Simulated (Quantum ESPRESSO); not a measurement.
```
CsCdCl3
1.0
    5.28019     0.00000     0.00000
    0.00000     5.28019     0.00000
    0.00000     0.00000     5.28019
Cs Cd Cl
1 1 3
Direct
  0.00000   0.00000   0.02841
  0.50000   0.50000   0.50000
  0.00000   0.50000   0.50000
  0.50000   0.00000   0.50000
  0.50000   0.50000   0.00000
```

Level of theory: LDA (PZ), GBRV 1.5 ultrasoft (LDA) pseudopotentials (plane waves; Quantum ESPRESSO).

The set-up and first iterations of a Quantum ESPRESSO log for CsCdCl₃ (P4mm, 5 atoms in the cell):

```
     Message from routine setup:
     using ibrav=0 with symmetry is DISCOURAGED, use correct ibrav instead
     G-vector sticks info
     --------------------
     sticks:   dense  smooth     PW     G-vecs:    dense   smooth      PW
     Sum        1581    1265    373                47401    33881    5449

     bravais-lattice index     =            0
     lattice parameter (alat)  =       9.9781  a.u.
     unit-cell volume          =     993.4499 (a.u.)^3
     number of atoms/cell      =            5
     number of atomic types    =            3
     number of electrons       =        42.00
     number of Kohn-Sham states=           25
     kinetic-energy cutoff     =      40.0000  Ry
     charge density cutoff     =     200.0000  Ry
     scf convergence threshold =      1.0E-09
     mixing beta               =       0.4000
     number of iterations used =            8  plain     mixing
     energy convergence thresh.=      1.0E-04
   [... lines left out ...]
     Cl                7.00    35.45000     Cl( 1.00)

      8 Sym. Ops. (no inversion) found

   Cartesian axes

     site n.     atom                  positions (alat units)
         1        Cs     tau(   1) = (   0.0000000   0.0000000   0.0284080  )
         2        Cd     tau(   2) = (   0.5000000   0.5000000   0.5000000  )
         3        Cl     tau(   3) = (   0.0000000   0.5000000   0.5000000  )
         4        Cl     tau(   4) = (   0.5000000   0.0000000   0.5000000  )
         5        Cl     tau(   5) = (   0.5000000   0.5000000   0.0000000  )

     number of k points=     6
                       cart. coord. in units 2pi/alat
        k(    1) = (   0.0000000   0.0000000   0.0000000), wk =   0.2500000
        k(    2) = (   0.0000000   0.0000000  -0.5000000), wk =   0.2500000
        k(    3) = (   0.0000000  -0.5000000  -0.5000000), wk =   0.5000000
        k(    4) = (  -0.5000000  -0.5000000  -0.5000000), wk =   0.2500000
        k(    5) = (  -0.5000000   0.0000000   0.0000000), wk =   0.5000000
        k(    6) = (  -0.5000000   0.5000000   0.0000000), wk =   0.2500000

     Dense  grid:    47401 G-vectors     FFT dimensions: (  45,  45,  45)

     Smooth grid:    33881 G-vectors     FFT dimensions: (  45,  45,  45)

     Initial potential from superposition of free atoms

     starting charge      41.4681, renormalised to      42.0000

     negative rho (up, down):  7.000E-02 0.000E+00
     Self-consistent Calculation

     iteration #  1     ecut=    40.00 Ry     beta= 0.40

     Threshold (ethr) on eigenvalues was too large:
     Diagonalizing with lowered threshold

     negative rho (up, down):  6.982E-02 0.000E+00

     total energy              =    -277.93897887 Ry
     estimated scf accuracy    <       0.08731869 Ry

     iteration #  2     ecut=    40.00 Ry     beta= 0.40

     negative rho (up, down):  6.921E-02 0.000E+00

     total energy              =    -277.94915132 Ry
     estimated scf accuracy    <       0.00936722 Ry

     iteration #  3     ecut=    40.00 Ry     beta= 0.40

     negative rho (up, down):  6.857E-02 0.000E+00

     total energy              =    -277.94939397 Ry
     estimated scf accuracy    <       0.00178409 Ry
```

Q: This is a relaxation of the atoms in a fixed cell, with a force threshold of 3.9e-05 Ry/bohr. Will it converge, and how will it end?

A: The relaxation ended unconverged: BFGS gave up after 24 SCF cycles and 16 steps, with a gradient error of 6.3e-04 Ry/bohr, still far above the force threshold. "JOB DONE" only says that the program ended in order. It gives no final result for the task that was set. Warnings to mind: c_bands:  1 eigenvalues not converged; WARNING: bfgs curvature condition failed, Theta= 0.815; WARNING: bfgs curvature condition failed, Theta= 0.932. The log goes on:

```
   [... 4 blocks of this kind left out ...]

     iteration #  8     ecut=    40.00 Ry     beta= 0.40

     negative rho (up, down):  6.838E-02 0.000E+00

     total energy              =    -277.94956079 Ry
     estimated scf accuracy    <          1.8E-09 Ry

     iteration #  9     ecut=    40.00 Ry     beta= 0.40

     negative rho (up, down):  6.838E-02 0.000E+00
     End of self-consistent calculation

     highest occupied, lowest unoccupied level (ev):     2.7379    4.1029

!    total energy              =    -277.94956079 Ry
     estimated scf accuracy    <          1.7E-10 Ry

     convergence has been achieved in   9 iterations

     negative rho (up, down):  6.838E-02 0.000E+00

     Forces acting on atoms (cartesian axes, Ry/au):

     atom    1 type  1   force =     0.00000000    0.00000000   -0.00282604
     atom    2 type  2   force =     0.00000000    0.00000000    0.00114115
     atom    3 type  3   force =     0.00000000    0.00000000    0.00056469
     atom    4 type  3   force =     0.00000000    0.00000000    0.00056469
     atom    5 type  3   force =     0.00000000    0.00000000    0.00055551

     Total force =     0.003199     Total SCF correction =     0.000016

     BFGS Geometry Optimization
     Energy error            =      1.0E-05 Ry
     Gradient error          =      2.8E-03 Ry/Bohr

   [... lines left out ...]
     highest occupied, lowest unoccupied level (ev):     2.7398    4.1079
!    total energy              =    -277.94994508 Ry
     Total force =     0.000816     Total SCF correction =     0.000012
     Final energy             =    -277.9499450768 Ry
   [... lines left out ...]

     File ./tmp/pwscf.bfgs deleted, as requested
Begin final coordinates

ATOMIC_POSITIONS (crystal)
Cs               0.0000000000        0.0000000000        0.0067964237
Cd               0.5000000000        0.5000000000        0.5076318629
Cl               0.0000000000        0.5000000000        0.5042225367
Cl               0.5000000000        0.0000000000        0.5042225367
Cl               0.5000000000        0.5000000000        0.0055346401
End final coordinates

   JOB DONE.
```

The starting cell comes from a database of computed structures (which also holds hypothetical and non-ambient phases and stackings), without a prior relaxation at this level. Its lattice was rescaled by up to half a per cent. For this run, on top of that: one atom moved by 0.15 angstrom.

The run was DFT, LDA (PZ), plane waves, GBRV 1.5 ultrasoft (LDA) pseudopotentials. Main settings of its input:

* **ecutwfc**: 40 Ry
* **ecutrho**: 200 Ry
* **occupations**: fixed
* **potentials**: {Cs: cs_lda_v1.uspp.F.UPF, Cd: cd_lda_v1.uspp.F.UPF, Cl: cl_lda_v1.4.uspp.F.UPF}
* **K_POINTS**: automatic 2 2 2 0 0 0
* **forc_conv_thr**: 3.9e-05 Ry/bohr
* **nbnd**: 25
* **conv_thr**: 1e-09 Ry
* **mixing_beta**: 0.4
